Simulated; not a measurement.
The parent structure is ZnTe in the zinc blende structure (space group F-43m, No. 216; a = 6.179 Å). Axes: x, y, z lie along the cube axes.

(Cell as relaxed with PBE.)

Levels (PAW, earlier PAW set): PBE (420 eV, without spin-orbit coupling); PBEsol (420 eV, no spin-orbit coupling).

Each level relaxes its own structure.

```csv
base,PBE,PBEsol
volume per atom,29.49 Å³,27.90 Å³
lattice parameter a,6.179 Å,6.066 Å
band gap,1.07 eV,1.23 eV
```

It is then changed as follows: the cell is compressed by 2.72 % along x with no lateral relaxation, atoms relaxed at fixed cell.

```tsv
quantity	PBE	PBEsol
electron mass (principal values)	0.083 mₑ (at Γ)	0.088 mₑ (at Γ)
hole mass (principal values)	0.082, 0.45, 0.45 mₑ (at Γ)	0.088, 0.41, 0.41 mₑ (at Γ)
stress (xx, yy, zz, yz, xz, xy; compression positive)	(1.78, 1.01, 1.01, 0.00, 0.00, 0.00) GPa	(2.01, 1.20, 1.20, 0.00, 0.00, 0.00) GPa
```

The two differ in detail. Neither level is exact; PBEsol is the comparison here, not a measurement.

With Te present, leaving out spin-orbit coupling can change the band edges. The cells carry an imposed strain or load. Effective masses come from finite differences of ±0.01 Å⁻¹. One number stands for values within 4 % of each other. Stability against distortions was not tested.
